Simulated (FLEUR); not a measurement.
FLEUR run on TiS2 (P-3m1, 3 atoms in the cell): self-consistent single point.

Method: PBE+U, all-electron FLAPW (FLEUR), scalar-relativistic valence.

```xyz
3
Lattice="1.6699 -2.8923 0.0000 1.6699 2.8923 0.0000 0.0000 0.0000 5.5826" Properties=species:S:1:pos:R:3 pbc="T T T"
Ti     0.0000     0.0000     0.0000
S      1.6699     0.9641     1.3956
S      1.6699    -0.9641     4.1869
```

Reference input (self-consistent single point, DFT, PBE, all-electron FLAPW (FLEUR), scalar-relativistic valence): Kmax = 4 1/bohr; GmaxXC = 16 1/bohr; xcFunctional = pbe; jspins = 1; l_soc = F; mode = hist; fermiSmearingEnergy = 0.00367493 Htr; mesh (inpgen div1-3) = 11 11 6; inpgen gamma flag = true; Gmax = 16 1/bohr; numbands = 0; maxIterBroyd = 25. This run's input differs from it in these lines:

```diff
@@ -61,2 +61,3 @@
          <energyParameters s="4" p="4" d="3" f="4"/>
+         <ldaU l="2" U="4.0" J="0.0" l_amf="F"/>
          <lo type="SCLO" l="0" n="3" eDeriv="0"/>
```

The program printed (abridged):

```
 Iteration:     1   Distance:      12.04494139 me/bohr^3
 Iteration:     2   Distance:      13.34591363 me/bohr^3
 Iteration:     3   Distance:      11.53898892 me/bohr^3
 Iteration:     4   Distance:       7.24982993 me/bohr^3
 Iteration:     5   Distance:      10.72779261 me/bohr^3
   [... 12 lines left out ...]
 Iteration:    18   Distance:       0.00048236 me/bohr^3
 Iteration:    19   Distance:       0.00002287 me/bohr^3
 Iteration:    20   Distance:       0.00002487 me/bohr^3
 Iteration:    21   Distance:       0.00000470 me/bohr^3
 Reset of history
 Run finished successfully
 Stop message:
   Structural relaxation: new displacements generated

[file out, last iteration]
             iter=     22
[...]
          total density-effective poten   -2.6076746828E+03
          total charge density-energy d   -9.3524764546E+01
 spin #  1
n-matrix for atom #   1
V-matrix for atom #   1
 using the atomic limit of LDA+U
  -3.4972484062903819E-002
 Updated energy parameters for spin:           1
[...]
 fermi energy and band-weighting factors:
    0.403190    0.489538    0.538337

[...]
FERMIE:
          first approx. to ef    (T=0)  :   0.272206 htr   (energy of the highest occ. eigenvalue)
          number of occ. states  (T=0)  :       1008
          first approx. to seigv (T=0)  :  -8.707702 htr
          sum of weights of occ. states :  12.000000
   [... lines left out ...]
FERHIS:  Fermi-Energy by histogram:
          bandgap                     :   0.008126 htr
          charge neutrality (T=0)     :   0.000000    (zero if the highest occ. eigenvalue is "entirely" occupied)
     EF_NEWTON:  Adjust Fermi-Energy by Newton-Method.
 Direct bandgap for spin            1 :    3.1715050834747238E-002  Htr
 ---->    free energy=                     -1652.2414744143 htr
   [... lines left out ...]
      extrapolation for T->0
 ---->    total electron energy=           -1652.2413441942 htr
 ***** TOTAL FORCES ON ATOMS *****
 TOTAL FORCE FOR ATOM TYPE=  1  X=  0.000   Y=  0.000   Z=  0.000
                       FX_TOT= 0.000000 FY_TOT= 0.000000 FZ_TOT= 0.000000
 TOTAL FORCE FOR ATOM TYPE=  2  X=  0.000   Y= -3.644   Z=  2.637
                       FX_TOT= 0.000000 FY_TOT= 0.000000 FZ_TOT= 0.018347
```

The run converged in 21 iterations. FLEUR gives forces in its relaxation mode, with a further iteration, so its stop message speaks of a relaxation. Against the reference run the largest force goes from 0.618 to 0.943 eV/Å.

The starting cell has typed, rounded lattice constants, without a prior relaxation at this level. Its lattice was rescaled by a random factor within 2.5 % of one. Spin polarisation is off, so a magnetic state, if there is one, cannot be reached. The U value is a test value, and with U on an open shell several self-consistent states can exist. Values depend on the basis (sphere radii, cutoffs, local orbitals), which need not be converged.

Cost on one core of a shared machine: roughly 3 min.
